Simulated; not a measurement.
Density of states of MgTe (P6_3mc) below the valence band maximum, r2SCAN with spin-orbit coupling, rigid bands run with an electronic-structure code; cell volume 135.2 Å³.

```
energy from edge (eV)  10⁻³ states/eV/cell
---------------------  -------------------
0.006                                  167
0.031                                  355
0.056                                  475
0.081                                  575
0.106                                  666
0.131                                  752
0.156                                  834
0.181                                  917
0.206                                 1000
0.231                                 1080
0.256                                 1170
0.281                                 1270
0.319                                 1420
0.344                                 1530
0.369                                 1650
0.394                                 1780
0.419                                 1940
0.444                                 2100
0.469                                 2260
0.494                                 2470
0.519                                 2730
0.544                                 2940
0.569                                 3180
0.594                                 3480
```

Q: What effective density of states at 300 K does this give (∫ g(E) exp(−E/k_BT) dE, both spins, divided by the cell's size)?

A: 5.7e19 cm⁻³, a density-of-states mass of 1.73 mₑ, valleys and band degeneracy included.

Geometry: cell and atoms relaxed with r2SCAN.
